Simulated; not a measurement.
Output of an unnamed-code run (abridged):

```
WARN dft: RAYON_NUM_THREADS=1 ignored (pool sized by the plan → 1); use --threads N
Pseudopotentials: kind: paw
Pseudopotential: Sc, paw, valence charge 11
Pseudopotential: Ga, paw, valence charge 13
Pseudopotential: Fe, paw, valence charge 16
Crystal: 7 atoms, lattice volume = 111.973 Å³
Basis set: ecut = 420 eV, 2175 PW (Γ), exchange–correlation on 60×60×90 points (8 copies of the dense FFT grid, shifted against one another)
Bands: 56, of which v1, the nominal top of the filled ones, is band 46 counted from 1 (45 counted from 0)
Symmetry: 16 space group operations
Space group: P4/mmm (ITA 123), of the structure as read, at distance tolerance 4.8e-5 Å
k-points: 12 of 75
PAW frozen core: Sc, regenerated for the run's functional, and the local potential with it
PAW frozen core: Ga, regenerated for the run's functional, and the local potential with it
PAW frozen core: Fe, regenerated for the run's functional, and the local potential with it
Initial density: superposition of atomic densities (chi_scale 0.1, normalization cell, long waves kept (reshape's long-wave potential 0.04 eV rms))
Initial wavefunctions: pseudopotential atomic-orbital guess
Eigensolver: davidson
Functional: x = pbesol(κ = 0.804, μ = 0.12345679012345678), c = pbesol(β = 0.046)
SCF iter   1: F=—  HF=-25282.362696 eV  |F-HF|=—  |Δ(HF+E_count)|=         —  Δρ=1.07e-1  dr2=2.21e1  ethr=3.10e-3  ⟨swp⟩=5.8  Hψ=2184  notcnv=0
all-band conjugate gradients solve this SCF's bands
preconditioner: auto → Resta (q_TF=auto, 2.640 Å⁻¹)
SCF iter   2: F=—  HF=-25280.004014 eV  |F-HF|=—  |Δ(HF+E_count)|=    2.36e0  Δρ=4.02e-2  dr2=3.48e0  ethr=3.10e-3  ⟨swp⟩=2.6  Hψ=1360  notcnv=0  defer=27
preconditioner: auto → Kerker (q_TF=auto, 2.640 Å⁻¹)
SCF iter   3: F=—  HF=-25279.480869 eV  |F-HF|=—  |Δ(HF+E_count)|=   5.23e-1  Δρ=1.31e-2  dr2=4.58e-1  ethr=3.10e-3  ⟨swp⟩=3.0  Hψ=1254  notcnv=0  defer=27
SCF iter   4: F=—  HF=-25279.356997 eV  |F-HF|=—  |Δ(HF+E_count)|=   1.24e-1  Δρ=1.12e-2  dr2=1.66e-1  ethr=4.98e-4  ⟨swp⟩=2.1  Hψ=1270  notcnv=0  defer=25
SCF iter   5: F=—  HF=-25279.339415 eV  |F-HF|=—  |Δ(HF+E_count)|=   1.76e-2  Δρ=2.54e-3  dr2=1.89e-2  ethr=1.80e-4  ⟨swp⟩=1.3  Hψ=761  notcnv=0  defer=25
SCF iter   6: F=—  HF=-25279.335523 eV  |F-HF|=—  |Δ(HF+E_count)|=   3.89e-3  Δρ=1.09e-3  dr2=3.62e-3  ethr=2.06e-5  ⟨swp⟩=1.9  Hψ=753  notcnv=0  defer=25
SCF iter   7: F=—  HF=-25279.335031 eV  |F-HF|=—  |Δ(HF+E_count)|=   4.91e-4  Δρ=4.36e-4  dr2=4.49e-4  ethr=3.93e-6  ⟨swp⟩=2.0  Hψ=794  notcnv=0  defer=25
SCF iter   8: F=—  HF=-25279.335040 eV  |F-HF|=—  |Δ(HF+E_count)|=   8.73e-6  Δρ=3.60e-4  dr2=1.72e-4  ethr=4.88e-7  ⟨swp⟩=2.0  Hψ=1098  notcnv=0  defer=25
SCF iter   9: F=—  HF=-25279.334990 eV  |F-HF|=—  |Δ(HF+E_count)|=   5.04e-5  Δρ=1.14e-4  dr2=2.09e-5  ethr=1.87e-7  ⟨swp⟩=2.0  Hψ=978  notcnv=0  defer=25
SCF iter  10: F=—  HF=-25279.334972 eV  |F-HF|=—  |Δ(HF+E_count)|=   1.82e-5  Δρ=5.27e-5  dr2=3.76e-6  ethr=2.28e-8  ⟨swp⟩=2.1  Hψ=1077  notcnv=0  defer=25
SCF iter  11: F=—  HF=-25279.334972 eV  |F-HF|=—  |Δ(HF+E_count)|=   1.78e-7  Δρ=1.69e-5  dr2=4.28e-7  ethr=4.08e-9  ⟨swp⟩=2.4  Hψ=1099  notcnv=0  defer=25
SCF iter  12: F=—  HF=-25279.334972 eV  |F-HF|=—  |Δ(HF+E_count)|=   1.76e-7  Δρ=8.64e-6  dr2=1.21e-7  ethr=1.09e-10  ⟨swp⟩=10.9  Hψ=2940  notcnv=0
SCF iter  13: F=-25279.334972 eV  HF=-25279.334972 eV  |F-HF|=2.91e-10  |Δ(HF+E_count)|=   8.67e-9  Δρ=1.62e-6  dr2=2.93e-9  ethr=1.09e-10  ⟨swp⟩=4.0  Hψ=2179  notcnv=0
SCF 1 converged in 13 iterations: F = -25279.334972 eV  dr2 = 2.93e-9
SCF converged after 13 iterations
Free energy (F): -25279.334972 eV
Harris-Foulkes:  -25279.334972 eV  (|F-HF|=2.91e-10)
Internal energy: -25279.277692 eV  (E = F + TS)
E sigma→0 (E₀):  -25279.306332 eV
Entropy (-TS):   -0.057280 eV (-8.183 meV/atom)
Fermi energy:    12.182892 eV
--- Per-component energies (eV) ---
  E_band       = -456.363875
  E_kinetic    = 1109.423959
  E_local      = -9734.828317  (includes V_loc(G=0)·N_el)
  E_nonlocal   = -33.849179
  E_hartree    = 5626.309842
  E_xc         = -516.160291
  E_vxc        = -536.070631  (∫ρ·V_xc dr)
  E_paw        = -12067.200958  (= ΣΔE_a)
  E_vpaw       = -2513.661713  (= ΣTr[D̂ρ^β])
  E_aug_tail   = -0.001877  (compensation charges beyond the density's cutoff)
  E_ewald      = -9667.593993
  E_core_change = 4.623123  (= ΣΔE_core)
  E_smearing   = -0.057280  (= −TS)
  E_closure    = 0.000000  (closes the sum)
  Σ components = -25279.334972   (vs F -25279.334972, Δ=0.00e0)
--- Forces (eV/Å), atoms counted from 1 ---
  atom   1  Sc     0.00000000     0.00000000     0.00000000
  atom   2  Ga     0.00000000     0.00000000    -0.08694602
  atom   3  Ga     0.00000000     0.00000000     0.08694602
  atom   4  Ga     0.00000000     0.00000000    -0.08694602
  atom   5  Ga     0.00000000     0.00000000     0.08694602
  atom   6  Ga     0.00000000     0.00000000     0.00000000
  atom   7  Fe    -0.00000000    -0.00000000     0.00000000
  max |Σ_I F_I| component: 9.86e-30 eV/Å
--- Stress (GPa, compression-positive) ---
       -2.108429       0.000000       0.000000
        0.000000      -2.108429       0.000000
        0.000000       0.000000      -1.788347
  P = ⅓ Tr σ = -2.0017 GPa (-20.017 kbar)
  The stress holds the Pulay correction. Without it, at fixed plane waves, as pw.x and ABINIT print it: P = -2.0503 GPa
--- Band table (eV; the first three rows and the last of 12) ---
  k-point 0: bands = ["-73.7907", "-40.0578", "-40.0301", "-40.0301", "-36.8438", "-15.6193", "-15.6193", "-15.6156", "-2.7783", "-2.6987", "-2.6765", "-2.6683", "-2.6683", "-2.6391", "-2.6288", "-2.6030", "-2.6030", "-2.5792", "-2.5230", "-2.4998", [...]
  k-point 1: bands = ["-73.7907", "-40.0578", "-40.0301", "-40.0301", "-36.8438", "-15.6193", "-15.6193", "-15.6159", "-2.7425", "-2.7216", "-2.7216", "-2.6844", "-2.6594", "-2.6491", "-2.6312", "-2.6066", "-2.5368", "-2.5169", "-2.5169", "-2.5169", [...]
  k-point 2: bands = ["-73.7907", "-40.0577", "-40.0304", "-40.0301", "-36.8434", "-15.6295", "-15.6189", "-15.6146", "-2.7570", "-2.6753", "-2.6706", "-2.6630", "-2.6518", "-2.6149", "-2.6008", "-2.5933", "-2.5894", "-2.5542", "-2.5277", "-2.5089", [...]
  k-point 11: bands = ["-73.7906", "-40.0574", "-40.0309", "-40.0309", "-36.8418", "-15.6420", "-15.6413", "-15.6102", "-2.6816", "-2.6747", "-2.6616", "-2.6377", "-2.6325", "-2.6138", "-2.5788", "-2.5704", "-2.5613", "-2.5252", "-2.4981", [...]
```

The structure:

```xyz
7
Lattice="4.1175 0.0000 0.0000 0.0000 4.1175 0.0000 0.0000 0.0000 6.6047" Properties=species:S:1:pos:R:3 pbc="T T T"
Sc     0.0000     0.0000     0.0000
Ga     0.0000     2.0587     2.0213
Ga     0.0000     2.0587     4.5834
Ga     2.0587     0.0000     2.0213
Ga     2.0587     0.0000     4.5834
Ga     2.0587     2.0587     0.0000
Fe     0.0000     0.0000     3.3024
```

Task: What input produced this log?

Result: Other spellings and defaults could give the same log, and not every line can be read from it. The input that was run (DFT, PBEsol, plane waves, PAW files made with PBE):

Unnamed-code input:
```yaml
# ScGa5Fe
crystal:
  lattice:
    - [4.117458, 0.000000, 0.000000]
    - [0.000000, 4.117458, 0.000000]
    - [0.000000, 0.000000, 6.604743]
  atoms:
    - { symbol: Sc, position_ang: [0.000000, 0.000000, 0.000000] }
    - { symbol: Ga, position_ang: [0.000000, 2.058729, 2.021316] }
    - { symbol: Ga, position_ang: [0.000000, 2.058729, 4.583427] }
    - { symbol: Ga, position_ang: [2.058729, 0.000000, 2.021316] }
    - { symbol: Ga, position_ang: [2.058729, 0.000000, 4.583427] }
    - { symbol: Ga, position_ang: [2.058729, 2.058729, 0.000000] }
    - { symbol: Fe, position_ang: [0.000000, 0.000000, 3.302372] }
basis:
  ecutwfc: 420.0
kpoints:
  mp_grid: { grid: [5, 5, 3] }
hamiltonian:
  xc: pbesol
  pseudopotentials: { paw: { folder: ./paw }, kind: paw }
scf:
  occupations: { method: gaussian, width: 0.2 }
output:
  forces: true
  eigenvalues: true
  stress: true
```

The starting cell comes from a database of computed structures (which also holds hypothetical and non-ambient phases and stackings), without a prior relaxation at this level. Its lattice was rescaled by a random factor within 2.5 % of one. Spin polarisation is off. The unnamed code's pressure includes its estimate of the finite-basis (Pulay) stress.

The unnamed code is a first-principles code.
